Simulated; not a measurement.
## LaB6 with two functionals, Be on a B site

Start from a 14-atom supercell of LaB6 (space group Pm-3m, No. 221; a = 4.155 Å) at its relaxed geometry.

(Cell as relaxed with PBE.)

Levels (PAW): PBE (420 eV, no SOC); r2SCAN (500 eV, spin-orbit coupling left out).

Each level relaxes its own structure.

The change: a neutral Be on a B site (arrangement B), atoms relaxed at fixed cell, starting from a slightly rattled geometry.

| quantity | PBE | r2SCAN |
|---|---|---|
| pressure | 5.9 GPa | … |
| largest displacement of a host atom from its site in the perfect cell | 0.09 Å | … |

Problem. Given the PBE results, estimate those of r2SCAN.

Solution. 
- pressure, r2SCAN: 6.2 GPa
- largest displacement of a host atom from its site in the perfect cell, r2SCAN: 0.08 Å

PBE's pressure lies 0.3 GPa below r2SCAN's. Neither level is exact; r2SCAN is the comparison here, not a measurement.

The cell is small, so the values are those of an ordered compound at a high defect concentration; dilute-limit values will differ. All final runs are without spin polarisation. An odd electron count without spin: La2BeB11 and LaB6.
